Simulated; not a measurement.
# Cr2AlC (P6_3/mmc): resistivity and electron-phonon coupling

Input:

```
AlCr2C
1.0
    2.81161     0.00000     0.00000
   -1.40581     2.43493     0.00000
    0.00000     0.00000    12.59443
Al Cr C
2 4 2
Cartesian
  1.40581   0.81164   3.14861
  0.00000   1.62329   9.44582
  0.00000   1.62329   5.23404
  1.40581   0.81164   7.36039
  1.40581   0.81164  11.53126
  0.00000   1.62329   1.06317
  0.00000   0.00000   6.29721
  0.00000   0.00000   0.00000
```

Computed with PBEsol, DFPT electron-phonon coupling, linearised Boltzmann equation (plane waves, PAW, scalar-relativistic). How the cell was made: relaxed with this functional, without spin-orbit coupling.

The resistivity at 300 K is 11.1 (x), 11.1 (y), 32 (z) μΩ·cm. The resistivity at 77 K is 0.38 (x), 0.38 (y), 1.45 (z) μΩ·cm and the electron mean free path at 300 K (weighted by the current that each state carries) comes out as 7.4 (x), 7.4 (y), 7.1 (z) nm. The electron-phonon coupling λ is 0.22 and the transport coupling λ_tr comes out as 0.24 (x), 0.24 (y), 0.200 (z). The logarithmic mean phonon energy comes out as 36 meV, the density of states at the Fermi level is 2.8 states/(eV·spin·cell) and the drude plasma energy is 4.5 (x), 4.5 (y), 2.5 (z) eV. The Tc for μ* = 0.10 (anisotropic Eliashberg) comes out as below 1 K. The Tc for μ* = 0.13 (anisotropic Eliashberg) comes out as below 1 K.

A metal at this level (no band gap). Only scattering by harmonic phonons is included (no impurities, grain boundaries, electron-electron scattering or thermal expansion). Spin-orbit coupling is left out. Halving the electron mesh (36x36x8) moves the resistivity by up to 5 % at 300 K, the mean free path by up to 3 %, the coupling by up to 1 %. Smearing 0.20 eV; phonons on a 6x6x1 q mesh, which this run doesn't test and which matters most at low temperature. Tc comes from the anisotropic Migdal-Eliashberg equations with μ*, a chosen number, referred to 44 meV.

Cr2AlC (P6_3/mmc) is a known MAX phase; the cell here is the computed one, not a measured one. Treated as nonmagnetic (a ferromagnetic start lost its moment, other orders weren't tried): Cr2AlC (P6_3/mmc).
